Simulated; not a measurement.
Effect of Li interstitial (started 1.50 Å from the nearest host atom), symmetric start on Ni3Si

The parent structure is a 16-atom supercell of Ni3Si in the Cu3Au type structure (space group Pm-3m, No. 221; a = 3.461 Å; non-magnetic) at its relaxed geometry.

The change: a neutral Li interstitial (started 1.50 Å from the nearest host atom), symmetric start, atoms relaxed at fixed cell.

Method: PBEsol (PAW, without spin-orbit coupling), earlier PAW set. Settings: 7×7×7 k-points, 0.05 eV Fermi–Dirac smearing.

```yaml
pressure: 21.3 GPa (base 0.0 GPa)
largest_displacement_of_a_host_atom_from_its_site_in_the_perfect_cell: 0.60 Å
final_site_of_the_added_atom: 3 Ni at 1.92 Å and 4 Si at 1.94–2.84 Å
```

Final structure:

```
CELL_PARAMETERS angstrom
      3.46135    -3.46135    -3.46135
     -3.46135     3.46135    -3.46135
      3.46135     3.46135     3.46135
ATOMIC_POSITIONS crystal
  Si 0.51346 0.51346 0.01767
  Si 0.00000 0.00000 0.90236
  Si 0.00000 0.48654 0.50421
  Si 0.48654 0.00000 0.50421
  Ni 0.24462 0.47809 0.24506
  Ni 0.69627 0.00000 0.26835
  Ni 0.76653 0.52191 0.76697
  Ni 0.26813 0.00000 0.74324
  Ni 0.47809 0.24462 0.24506
  Ni 0.00000 0.69627 0.26835
  Ni 0.00000 0.26813 0.74324
  Ni 0.52191 0.76653 0.76697
  Ni 0.73187 0.73187 0.47511
  Ni 0.30373 0.30373 0.57208
  Ni 0.23347 0.75538 0.00044
  Ni 0.75538 0.23347 0.00044
  Li 0.00000 0.00000 0.22627
```

Cost of the whole job for the changed cell (relaxation, final SCF and bands): about 24 core-minutes (a rough figure).

Other magnetic orders, which the real material may have, were not ruled out. The cell is small, so the values are those of an ordered compound at a high defect concentration; dilute-limit values will differ. The defect started on the symmetric site and kept its symmetry, so it may sit on a saddle. Starting moments died away, wholly or in part, for Li interstitial (started 1.50 Å from the nearest host atom) and the base; another magnetic solution may exist. Spin-polarised in the final run: Li interstitial (started 1.50 Å from the nearest host atom); the other runs are not. The defect cell is spin-polarised and ends with 0.0 μB.
